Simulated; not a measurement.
Input:

```xyz
2
Lattice="0.0075 2.5910 2.5910 2.5910 0.0075 2.5910 2.5985 2.5985 0.0000" Properties=species:S:1:pos:R:3 pbc="T T T"
Mg     0.0000     0.0000     0.0000
S      2.5985     2.5985     2.5910
```

No spin polarisation.

Method: PBEsol, scalar-relativistic without spin-orbit coupling. Γ-centred 11×11×11 mesh, Fermi–Dirac width 0.05 eV.

### Question
Estimate the gap character.

### Answer
Indirect, Γ → X.

### Question
What is the computed band gap?

### Answer
2.70 eV.

### Question
What is the computed pressure (mean of the normal stresses, compression positive)?

### Answer
0.00 GPa.

The cells carry an imposed strain or load. No phonon test of stability was made. The cell was made from MgS in the rock salt structure (space group Fm-3m, No. 225) by this change: tensor shear ε_xy = +0.29 %.
